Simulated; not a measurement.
Consider AlCr2C (space group P6_3/mmc, No. 194; a = 2.8119 Å, c = 12.5996 Å; non-magnetic).

Computed with Kohn–Sham DFT with the PBEsol functional, run with PAW and 420 eV plane waves, no spin-orbit coupling, earlier PAW set.

For the base:

The pressure is 0.0 GPa. The band gap comes out as zero.

The change: an isotropic linear strain of +2.11 %; the atoms relax in the strained cell.

Estimate the effect on the energy relative to the base, largest internal atomic displacement, pressure and band gap.

The energy increases by 25 meV/atom; the largest internal atomic displacement amounts to 0.031 Å; the pressure (mean of the normal stresses, compression positive) goes from zero to -11.0 GPa; the band gap stays zero.

Stability against distortions was not tested. Starting moments died away, wholly or in part, for the base; another magnetic solution may exist. All final runs are without spin polarisation.
